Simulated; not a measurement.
The reference is La₂O₃ (space group P-3m1, No. 164; a = 3.9061 Å, c = 6.0400 Å).

The change: a hydrostatic pressure of 7 GPa.

Levels (PAW): PBEsol (420 eV, no spin-orbit coupling); r2SCAN (500 eV, without spin-orbit coupling); HSE06 (420 eV, no SOC).

One geometry, relaxed with PBEsol, under each level:

| level | band gap | lowest conduction level above the VBM at special points | pressure |
|---|---|---|---|
| PBEsol | 3.75 eV | K 3.75 eV; M 3.83 eV; H 4.29 eV; Γ 4.40 eV | 7.00 GPa |
| r2SCAN | 4.21 eV | K 4.21 eV; M 4.35 eV; H 4.77 eV; Γ 4.98 eV | 11.72 GPa |
| HSE06 | 5.27 eV | K 5.27 eV; M 5.44 eV; H 6.02 eV; Γ 6.06 eV | – |

Single points use the geometry relaxed with PBEsol. Their cutoffs differ, which shifts pressures a little. HSE06 was sampled on its mesh, a few special points and the semilocal edge points, so its gap is an upper bound. Load acts through the strain it causes; cell and atoms are relaxed under it. No phonon test of stability was made. No other phases were tried under pressure.
